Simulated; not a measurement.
LiF: finite-temperature simulation (840 K)

System: LiF (rock salt), cell Li32F32, begun in the crystal structure [in the run: it stayed crystalline; mean temperature 852 K (target 840 K); density 2.20 g/cm³, volume +20 % from the start crystal's].

Computed with PBE (plane waves, PAW).

| Property | Value |
|---|---|
| number of atoms | 64 |
| time step | 1.5 fs; target pressure 0 GPa |
| sampled time | 3.9 ps (NVE); in preparation the cell's shape was held |
| plane-wave cutoff | 420 eV |
| k-points | Γ only |
| Fermi-Dirac width | 0.072 eV |
| spin | not polarised; no spin-orbit coupling |

```json
{
 "mean_temperature": "852 ± 2 K",
 "mean_pressure": "-0.34 ± 0.03 GPa",
 "volume_per_atom": "9.8 Å³",
 "density": "2.20 g/cm³",
 "first peak of g(F-F)": "2.98 Å, height 3.7",
 "first peak of g(F-Li)": "1.98 Å, height 3.5",
 "first minimum of g(F-Li)": "near 3.0 Å",
 "first peak of g(Li-Li)": "2.96 Å, height 3.0",
 "coordination of F (bonds up to F-Li 2.98 Å)": "5.99 (6-fold 92 %, 5-fold 4 %, 7-fold 3 %)",
 "coordination of Li (bonds up to F-Li 2.98 Å)": "5.99 (6-fold 93 %, 5-fold 4 %, 7-fold 3 %)",
 "F-Li-F angle": "mean 104°, spread 31°, most frequent near 88°",
 "Li-F-Li angle": "mean 105°, spread 32°, most frequent near 88°",
 "state": "no diffusion is seen within 3.9 ps, and the crystal keeps its order",
 "mean-square displacement of F (plateau over lags of 0.6 to 2.4 ps)": "0.20 Å²",
 "mean-square displacement of Li (plateau over lags of 0.6 to 2.4 ps)": "0.30 Å²",
 "mean vibrational (phonon) frequency": "8.8 THz",
 "list of vibrational (phonon) peaks (above a quarter of the tallest; of peaks within two resolution widths the taller alone)": "4.5, 6.8, 9.3, 12.2 THz (resolution 0.5 THz)",
 "Kohn-Sham gap at the supercell's Γ point, along the run": "mean 6.50 eV, spread 0.22, from 5.50 to 7.05 eV"
}
```

Preparation at the same level, by Langevin dynamics: warm 0.06 ps from 1680 K down to 840 K; settle 0.78 ps at 840 K, volume free; hold 0.16 ps at 840 K. A crystal that survives a few picoseconds in a small periodic cell needn't be the stable phase at this temperature. Nuclei are classical, so zero-point motion is missing. On the run's last frame a denser k-mesh moved the forces by 0.002 eV/Å rms, the static pressure by -0.04 GPa and the free energy by -1 meV/atom, which is about how far such values are converged in k-points. Warnings of the run: stress scf threshold loose, symmetry auto disabled.

Averages come from a short run of a small periodic cell.
